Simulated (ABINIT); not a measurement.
## ABINIT run on SbPt (P6_3/mmc, 4 atoms in the cell): self-consistent single point

Method: PBEsol, norm-conserving pseudopotentials (PseudoDojo nc-sr-04 PBEsol standard) (plane waves; ABINIT 10.0.3).

Input as run:

```
# SbPt, PseudoDojo nc-sr-04 PBEsol standard
pp_dirpath "./"
pseudos "Sb.upf, Pt.upf"
acell 3*1.0 Angstrom
rprim
         4.1452736596    0.0000000790    0.0000000000
        -2.0726368982    3.5899122553    0.0000000000
         0.0000000000    0.0000000000    5.4965480000
natom 4
ntypat 2
znucl 51 78
typat 1 1 2 2
xcart
         3.9167159210    2.2613170909    7.7902277631
        -0.0000000862    4.5226340324    2.5967425877
         0.0000000000    0.0000000000    5.1934851754
         0.0000000000    0.0000000000    0.0000000000
ecut 42
occopt 3
tsmear 0.1 eV
nband 42
kptopt 1
ngkpt 8 8 5
nshiftk 1
shiftk 0 0 0
nstep 80
tolvrs 1.0e-10
prtwf 0
prtden 0
prtvol 1
```

Output, abridged:

```
 Symmetries : space group P6_3/m m c (#194); Bravais hP (primitive hexag.)

 -outvars: echo values of preprocessed input variables --------
            acell      1.8897261329E+00  1.8897261329E+00  1.8897261329E+00 Bohr
             ecut      4.20000000E+01 Hartree
              ixc     -116133
         kptrlatt        8    0    0      0    8    0      0    0    5
          kptrlen      5.19348520E+01
            natom           4
            nband          42
            ngfft          48      48      64
             nkpt          30
            nstep          80
             nsym          24
           ntypat           2
           occopt           3
            rprim      4.1452736596E+00  7.9000000000E-08  0.0000000000E+00
                      -2.0726368982E+00  3.5899122553E+00  0.0000000000E+00
                       0.0000000000E+00  0.0000000000E+00  5.4965480000E+00
          spgroup         194
           tolvrs      1.00000000E-10
           tsmear      3.67493254E-03 Hartree
            typat      1  1  2  2
             xred      6.6666666448E-01  3.3333333115E-01  7.4999999781E-01
                       3.3333333115E-01  6.6666666449E-01  2.4999999781E-01
                      -2.1883031683E-09 -2.1812664823E-09  4.9999999781E-01
                      -2.1883031683E-09 -2.1812664823E-09 -2.1883336948E-09
            znucl       51.00000   78.00000

== DATASET  1 ==================================================================

 Real(R)+Recip(G) space primitive vectors, cartesian coordinates (Bohr,Bohr^-1):
 R(1)=  7.8334320  0.0000001  0.0000000  G(1)=  0.1276580  0.0737034  0.0000000
 R(2)= -3.9167161  6.7839510  0.0000000  G(2)= -0.0000000  0.1474067  0.0000000
 R(3)=  0.0000000  0.0000000 10.3869704  G(3)=  0.0000000  0.0000000  0.0962745
 Unit cell volume ucvol=  5.5198043E+02 bohr^3
 Angles (23,13,12)=  9.00000000E+01  9.00000000E+01  1.20000000E+02 degrees

 getcut: wavevector=  0.0000  0.0000  0.0000  ngfft=  48  48  64
         ecut(hartree)=     42.000   => boxcut(ratio)=   2.10039

12 -116133 3 -1 1426                          pspcod,pspxc,lmax,lloc,mmax
     nproj     2     2     2     2

12 -116133 3 -1 1358                          pspcod,pspxc,lmax,lloc,mmax
     nproj     2     2     2     2

   1.07755084E+04                                ecore*ucvol(ha*bohr**3)

_setup2: Arith. and geom. avg. npw (full set) are    7177.034    7177.023

--- !BeginCycle
solver: {iscf: 7, nstep: 80, nline: 4, wfoptalg: 0, }
tolerances: {tolvrs: 1.00E-10, }
...

     iter   Etot(hartree)      deltaE(h)  residm     vres2
 ETOT  1  -442.27282840785    -4.423E+02 2.977E-01 5.300E+02
 ETOT  2  -442.43988204648    -1.671E-01 4.174E-02 1.841E+03
 ETOT  3  -442.69125485312    -2.514E-01 7.233E-03 5.430E+01
 ETOT  4  -442.69790562959    -6.651E-03 4.765E-03 4.647E+00
 ETOT  5  -442.69847231389    -5.667E-04 3.006E-03 3.297E-02
 ETOT  6  -442.69847645579    -4.142E-06 1.498E-03 2.409E-03
 ETOT  7  -442.69847676439    -3.086E-07 1.691E-03 4.099E-06
 ETOT  8  -442.69847676470    -3.100E-10 8.527E-04 5.034E-08
 ETOT  9  -442.69847676471    -1.216E-11 6.881E-04 1.401E-08
 ETOT 10  -442.69847676472    -1.307E-12 4.547E-04 1.413E-11

 At SCF step   10       vres2   =  1.41E-11 < tolvrs=  1.00E-10 =>converged.

 Cartesian components of stress tensor (hartree/bohr^3)
  sigma(1 1)= -4.10107899E-05  sigma(3 2)=  0.00000000E+00
  sigma(2 2)= -4.10107889E-05  sigma(3 1)=  0.00000000E+00
  sigma(3 3)= -1.24132245E-05  sigma(2 1)= -1.57510612E-13

 ----iterations are completed or convergence reached----

 reduced coordinates (array xred) for    4 atoms
       0.666666664478      0.333333331152      0.749999997812
       0.333333331145      0.666666664485      0.249999997812
      -0.000000002188     -0.000000002181      0.499999997812
      -0.000000002188     -0.000000002181     -0.000000002188
 cartesian forces (eV/Angstrom) at end:
    1      0.00000000000000    -0.00000000000000    -0.00000000000000
    2     -0.00000000000000     0.00000000000000    -0.00000000000000
    3      0.00000000000000    -0.00000000000000    -0.00000000000000
    4      0.00000000000000    -0.00000000000000    -0.00000000000000
 frms,max,avg= 6.5312439E-26 1.6968670E-25   0.000E+00  0.000E+00  0.000E+00 e/A
 length scales=  1.889726132886  1.889726132886  1.889726132886 bohr
              =  1.000000000000  1.000000000000  1.000000000000 angstroms
 Fermi (or HOMO) energy (hartree) =   0.32084   Average Vxc (hartree)=  -0.45668
 Eigenvalues (hartree) for nkpt=  30  k points:
 kpt#   1, nband= 42, wtk=  0.00313, kpt=  0.0000  0.0000  0.0000 (reduced coord)
  -3.31453   -3.31406   -1.63617   -1.62849   -1.62849   -1.62749   -1.62749   -1.62587
  -0.76075   -0.76075   -0.76036   -0.76036   -0.76013   -0.76013   -0.75993   -0.75975
  -0.75941   -0.75941   -0.15207   -0.00958    0.06494    0.10244    0.10244    0.10605
   0.15905    0.15905    0.19031    0.19031    0.24266    0.24266    0.31830    0.31830
   0.34837    0.40630    0.40889    0.45306    0.45306    0.45490    0.51737    0.51737
   0.61571    0.61670
      occupation numbers for kpt#   1
   2.00000    2.00000    2.00000    2.00000    2.00000    2.00000    2.00000    2.00000
   2.00000    2.00000    2.00000    2.00000    2.00000    2.00000    2.00000    2.00000
   2.00000    2.00000    2.00000    2.00000    2.00000    2.00000    2.00000    2.00000
   2.00000    2.00000    2.00000    2.00000    2.00000    2.00000    1.33165    1.33165
   0.00112    0.00000    0.00000    0.00000    0.00000    0.00000    0.00000    0.00000
   0.00000    0.00000
 prteigrs : prtvol=0 or 1, do not print more k-points.

--- !EnergyTerms
comment             : Components of total free energy in Hartree
kinetic             :  1.81565102671701E+02
hartree             :  9.20906169220536E+01
xc                  : -9.23555361061301E+01
Ewald energy        : -2.96152297958288E+02
psp_core            :  1.95215407375005E+01
local_psp           : -2.67416656857517E+02
non_local_psp       : -7.99485854608152E+01
internal            : -4.42695816051495E+02
'-kT*entropy'       : -2.66071322066576E-03
total_energy        : -4.42698476764715E+02
total_energy_eV     : -1.20464381854820E+04
band_energy         : -4.35840782729447E+01
...

-Cartesian components of stress tensor (GPa)         [Pressure=  9.2612E-01 GPa]
- sigma(1 1)= -1.20657889E+00  sigma(3 2)=  0.00000000E+00
- sigma(2 2)= -1.20657886E+00  sigma(3 1)=  0.00000000E+00
- sigma(3 3)= -3.65209612E-01  sigma(2 1)= -4.63412142E-09

 Calculation completed.
```

The run converged in 10 iterations.

The starting cell comes from a database of computed structures (which also holds hypothetical and non-ambient phases and stackings), without a prior relaxation at this level. Its lattice was rescaled by a random factor within 2.5 % of one. Spin polarisation is off.

Cost on one core of a shared machine: roughly 5 min.
